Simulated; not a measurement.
Given:

```
MoSe2
1.0
    3.17799     0.00000     0.00000
   -1.58899     2.75222     0.00000
    0.00000     0.00000    11.89934
Mo Se
2 4
Direct
  0.33333   0.66667   0.25000
  0.66667   0.33333   0.75000
  0.33333   0.66667   0.60991
  0.66667   0.33333   0.10991
  0.66667   0.33333   0.39009
  0.33333   0.66667   0.89009
```

No spin polarisation.

Calculations: r2SCAN+rVV10, no spin-orbit coupling. k-mesh 11×11×3 (Γ-centred); smearing 0.05 eV (Fermi–Dirac).

Problem. Predict the valence-band top at Γ and band gap.

Solution. The valence-band top at Γ (three highest levels, from the VBM) is 0.00, -0.38, -1.78 eV and the band gap is 0.39 eV.

Load acts through the strain it causes; cell and atoms are relaxed under it. Whether these cells are dynamically stable was not tested. Competing high-pressure phases were not computed. The cell was made from MoSe$_{2}$ in the 2H-MoS2 type structure (space group P6_3/mmc, No. 194; layered, stacked along the Cartesian z axis) by this change: pressure 15 GPa.
